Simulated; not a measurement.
Base system: HfC in the rock salt structure (space group Fm-3m, No. 225; a = 4.651 Å; relaxed with 0.1 eV smearing). Axes: x, y, z lie along the cube axes.

The values are results of DFT with PBE, PAW potentials and a 420 eV plane-wave cutoff, no spin-orbit coupling, not measurements.

For the base:

* **Pressure**: 0.0 GPa
* **Shortest interatomic distance**: 2.326 Å

One thing is altered: biaxial strain −0.83 %, plane normal [111], relaxed out of plane (Cartesian); in-plane vectors clamped, the third vector and the atoms free.

**Question.** Predict the new out-of-plane strain.

**Answer.** The out-of-plane strain is +0.43 %.

**Question.** How does this affect the pressure?

**Answer.** The pressure (mean of the normal stresses, compression positive) goes from zero to 3.0 GPa.

**Question.** Predict the new shortest interatomic distance.

**Answer.** The shortest interatomic distance decreases by 0.0095 Å to 2.316 Å.

Whether these cells are dynamically stable was not tested. All final runs are without spin polarisation.
